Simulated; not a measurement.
The parent structure is NiBr2 in the CdCl2 type structure (space group R-3m, No. 166; ferromagnetic; layered, stacked along the Cartesian z axis).

```xyz
3
Lattice="1.7847 1.0304 5.7971 -1.7847 1.0304 5.7971 0.0000 -2.0608 5.7971" Properties=species:S:1:pos:R:3 pbc="T T T"
Ni     0.0000     0.0000     0.0000
Br     0.0000     0.0000     4.4170
Br     0.0000     0.0000    12.9742
```

All numbers come from PBEsol-D3(BJ) (plane waves to 420 eV, PAW, scalar-relativistic without spin-orbit coupling).

For the base:

- Smallest direct gap: 0.54 eV

It is then changed as follows: an isotropic linear strain of −1.24 %; the atoms relax in the strained cell.

### Question
What happens to the smallest direct gap?

### Answer
The smallest direct gap decreases by 0.12 eV to 0.42 eV.

### Question
What is the mean deformation potential ΔEg/Δln V of the fundamental gap, which is indirect and smaller than the direct one?

### Answer
The fundamental gap falls from 0.32 eV to 0.21 eV, so its mean deformation potential ΔEg/Δln V comes out as +3.1 eV.

Stability against distortions was not tested. No Hubbard U is applied and the magnetic state is the run's own (NiBr2 ferromagnetic); other magnetic orders, which need larger cells, were not tried and can change the gap. The two band edges lie in opposite spin channels, so the fundamental and the smallest direct gap are both spin-flip gaps. A zero or small gap of NiBr2 under isotropic strain −1.24 % can be the functional's error rather than a property of the material.

The program is a first-principles code.
